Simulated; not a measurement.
This concerns the energy change from cell B to cell A (1 In replaced by P, in a slab cell with eight atoms a plane). Reaction: cell B + P (black phosphorus) → cell A + In (I4/mmm). The sign is products less reactants.

Cell A: a slab of InP (zinc blende, F-43m) cut along (110), 56 atoms, rectangular cell of 8.33 × 11.79 Å (98.2 Å²), symmetry Pm within 0.02 Å, 13.0 Å thick under 16 Å of vacuum, in-plane vectors held at the crystal's; planes from bottom to top: P4 | In4 | In4P4 × 5 | In3P5; added, foreign or displaced atoms, within the planes: five times In bound to 3 P at 2.53 Å; In bound to 3 P at 2.52 Å; P bound to 3 P at 2.24–2.30 Å; spin state with PBE: run without spin, k-point mesh 3×2×1.
```xyz
56
Lattice="8.3350 0.0000 0.0000 0.0000 11.7874 0.0000 0.0000 0.0000 28.8148" Properties=species:S:1:pos:R:3 pbc="T T T"
In     0.0000    11.4378     8.5739
P      2.0856     4.2929     7.9044
In     0.0000     5.5464     8.5783
P      2.0825    10.1808     7.8894
In     4.1675    11.4356     8.5651
P      6.2493     4.2929     7.9044
In     4.1675     5.5480     8.5916
P      6.2525    10.1808     7.8894
In     2.0818     3.0166    10.1433
P      4.1675     7.4368    10.2768
In     2.0846     8.9178    10.1356
P      4.1675     1.5392    10.2440
In     6.2532     3.0166    10.1433
P      0.0000     7.4391    10.2549
In     6.2504     8.9178    10.1356
P      0.0000     1.5350    10.2607
In     0.0000     0.0586    12.3667
P      2.0808     4.4550    12.2938
In     0.0000     5.9424    12.3430
P      2.0846    10.3547    12.2856
In     4.1675     0.0551    12.3382
P      6.2542     4.4550    12.2938
In     4.1675     5.9325    12.3638
P      6.2504    10.3547    12.2856
In     2.0824     3.0363    14.4183
P      4.1675     7.3967    14.4413
In     2.0962     8.8903    14.3768
P      4.1675     1.5625    14.3840
In     6.2526     3.0363    14.4183
P      8.3350     7.4316    14.4001
In     6.2388     8.8903    14.3768
P      0.0000     1.5554    14.4278
In     0.0000    -0.0002    16.4433
P      2.0725     4.4569    16.5516
In     0.0000     5.9565    16.4688
P      2.0995    10.3490    16.4660
In     4.1675     0.0618    16.4261
P      6.2625     4.4569    16.5516
In     4.1675     5.9675    16.5600
P      6.2355    10.3490    16.4660
In     2.0322     2.9881    18.6904
P      4.1675     7.5346    18.6404
In     2.0335     9.0009    18.6544
P      4.1675     1.5974    18.4851
In     6.3027     2.9881    18.6904
P      0.0000     7.4534    18.5582
In     6.3015     9.0009    18.6544
P      0.0000     1.3667    18.6081
P      0.0000    11.9746    20.5100
P      2.0800     4.2892    20.9087
In     0.0000     5.5518    20.2296
P      1.7841    10.5348    20.7192
In     4.1675    11.5557    20.2185
P      6.2549     4.2892    20.9087
In     4.1675     5.5427    20.2132
P      6.5509    10.5348    20.7192
```

Cell B: a slab of InP (zinc blende, F-43m) cut along (110), 56 atoms, rectangular cell of 8.33 × 11.79 Å (98.2 Å²), symmetry Pmm2 within 0.02 Å, 13.0 Å thick under 16 Å of vacuum, in-plane vectors held at the crystal's; planes from bottom to top: P4 | In4 | In4P4 × 5 | In4 | P4; added, foreign or displaced atoms, within the planes: eight times In bound to 3 P at 2.53 Å; spin state with PBE: run without spin, k-point mesh 3×2×1.
```yaml
crystal:
  lattice:
    - [8.33498, 0.00000, 0.00000]
    - [0.00000, 11.78744, 0.00000]
    - [0.00000, 0.00000, 28.81935]
  atoms:
    - { symbol: In, position: [0.00000, 0.97273, 0.29773] }
    - { symbol: P, position: [0.25000, 0.36649, 0.27405] }
    - { symbol: In, position: [0.00000, 0.47273, 0.29773] }
    - { symbol: P, position: [0.25000, 0.86649, 0.27405] }
    - { symbol: In, position: [0.50000, 0.97273, 0.29773] }
    - { symbol: P, position: [0.75000, 0.36649, 0.27405] }
    - { symbol: In, position: [0.50000, 0.47273, 0.29773] }
    - { symbol: P, position: [0.75000, 0.86649, 0.27405] }
    - { symbol: In, position: [0.25000, 0.25835, 0.35177] }
    - { symbol: P, position: [0.50000, 0.63276, 0.35618] }
    - { symbol: In, position: [0.25000, 0.75835, 0.35177] }
    - { symbol: P, position: [0.50000, 0.13276, 0.35618] }
    - { symbol: In, position: [0.75000, 0.25835, 0.35177] }
    - { symbol: P, position: [0.00000, 0.63276, 0.35618] }
    - { symbol: In, position: [0.75000, 0.75835, 0.35177] }
    - { symbol: P, position: [0.00000, 0.13276, 0.35618] }
    - { symbol: In, position: [0.00000, 0.00610, 0.42881] }
    - { symbol: P, position: [0.25000, 0.38009, 0.42658] }
    - { symbol: In, position: [0.00000, 0.50610, 0.42881] }
    - { symbol: P, position: [0.25000, 0.88009, 0.42658] }
    - { symbol: In, position: [0.50000, 0.00610, 0.42881] }
    - { symbol: P, position: [0.75000, 0.38009, 0.42658] }
    - { symbol: In, position: [0.50000, 0.50610, 0.42881] }
    - { symbol: P, position: [0.75000, 0.88009, 0.42658] }
    - { symbol: In, position: [0.25000, 0.25868, 0.50000] }
    - { symbol: P, position: [0.50000, 0.63328, 0.50000] }
    - { symbol: In, position: [0.25000, 0.75868, 0.50000] }
    - { symbol: P, position: [0.50000, 0.13328, 0.50000] }
    - { symbol: In, position: [0.75000, 0.25868, 0.50000] }
    - { symbol: P, position: [0.00000, 0.63328, 0.50000] }
    - { symbol: In, position: [0.75000, 0.75868, 0.50000] }
    - { symbol: P, position: [0.00000, 0.13328, 0.50000] }
    - { symbol: In, position: [0.00000, 0.00610, 0.57119] }
    - { symbol: P, position: [0.25000, 0.38009, 0.57342] }
    - { symbol: In, position: [0.00000, 0.50610, 0.57119] }
    - { symbol: P, position: [0.25000, 0.88009, 0.57342] }
    - { symbol: In, position: [0.50000, 0.00610, 0.57119] }
    - { symbol: P, position: [0.75000, 0.38009, 0.57342] }
    - { symbol: In, position: [0.50000, 0.50610, 0.57119] }
    - { symbol: P, position: [0.75000, 0.88009, 0.57342] }
    - { symbol: In, position: [0.25000, 0.25835, 0.64823] }
    - { symbol: P, position: [0.50000, 0.63276, 0.64382] }
    - { symbol: In, position: [0.25000, 0.75835, 0.64823] }
    - { symbol: P, position: [0.50000, 0.13276, 0.64382] }
    - { symbol: In, position: [0.75000, 0.25835, 0.64823] }
    - { symbol: P, position: [0.00000, 0.63276, 0.64382] }
    - { symbol: In, position: [0.75000, 0.75835, 0.64823] }
    - { symbol: P, position: [0.00000, 0.13276, 0.64382] }
    - { symbol: In, position: [0.00000, 0.97273, 0.70227] }
    - { symbol: P, position: [0.25000, 0.36649, 0.72595] }
    - { symbol: In, position: [0.00000, 0.47273, 0.70227] }
    - { symbol: P, position: [0.25000, 0.86649, 0.72595] }
    - { symbol: In, position: [0.50000, 0.97273, 0.70227] }
    - { symbol: P, position: [0.75000, 0.36649, 0.72595] }
    - { symbol: In, position: [0.50000, 0.47273, 0.70227] }
    - { symbol: P, position: [0.75000, 0.86649, 0.72595] }
```

Reference: In (I4/mmm), 1 atom in the cell, k-point mesh 24×24×24 on the run's own vectors. Conventional cell: a = 3.374 Å, b = 3.374 Å, c = 4.582 Å, α = 90.00°, β = 90.00°, γ = 90.00°. This relaxed cell is an fcc lattice squeezed along c, whereas real indium is one stretched along c.

Reference: P (black phosphorus, Cmce), 4 atoms in the cell, k-point mesh 10×8×10 on the run's own vectors. Conventional cell: a = 3.3227 Å, b = 10.1944 Å, c = 4.1607 Å, α = 90.00°, β = 90.00°, γ = 90.00°.

Computed with an electronic-structure code (plane waves, PAW), the program's default PAW set, cutoff 420 eV, 500 eV for r2SCAN. The structures are at rest with PBE+D3(BJ), within the held lattices; other levels are single points on them. HSE06 runs on coarser k-point meshes, mended by the PBE difference between the two meshes. Some cells are metallic or hold partly filled levels, where a hybrid on a coarse mesh is less sure. Neutral cells; Fermi-Dirac smearing of at most 0.10 eV in the solids, energies taken to zero width. The lattices are those relaxed with PBE+D3(BJ), so at other levels the solids can be strained, which adds to the spread. Larger cells are relaxed from a start prepared with the learned potential CHGNet, on a coarser mesh till forces fall under 0.03 eV/Å, which some starts already meet. A dispersion term (D3(BJ), or D4 for r2SCAN) was computed beside these levels and is taken off wherever the name lacks it. The PAW files were made for PBE and serve at the other functionals too. Space groups of crystals are read within 0.01 Å. No zero-point or thermal terms. No structure search was made; lower ones may exist. The runs are scalar-relativistic, without spin-orbit coupling. No correction for cell size. Cell A has symmetry Pm within 0.02 Å and got no random move, so less symmetric positions, which may lie lower, weren't tried. Cell B has symmetry Pmm2 within 0.02 Å and got no random move, so less symmetric positions, which may lie lower, weren't tried.

**Question.** What is the computed value (r2SCAN)?

**Answer.** 0.83 eV, for cell B + P (black phosphorus) → cell A + In (I4/mmm).

**Question.** List the value at the remaining levels and say how far they part.

**Answer.** 
```json
[
 {"Level": "PBE", "value (eV)": "0.52", "less r2SCAN": "-0.31"},
 {"Level": "PBE+D3(BJ)", "value (eV)": "0.59", "less r2SCAN": "-0.24"},
 {"Level": "r2SCAN+D4", "value (eV)": "0.87", "less r2SCAN": "0.04"},
 {"Level": "HSE06", "value (eV)": "0.82", "less r2SCAN": "-0.01"}
]
```

The levels shown span 0.35 eV, from PBE (0.52) to r2SCAN+D4 (0.87).

The program is a first-principles code.
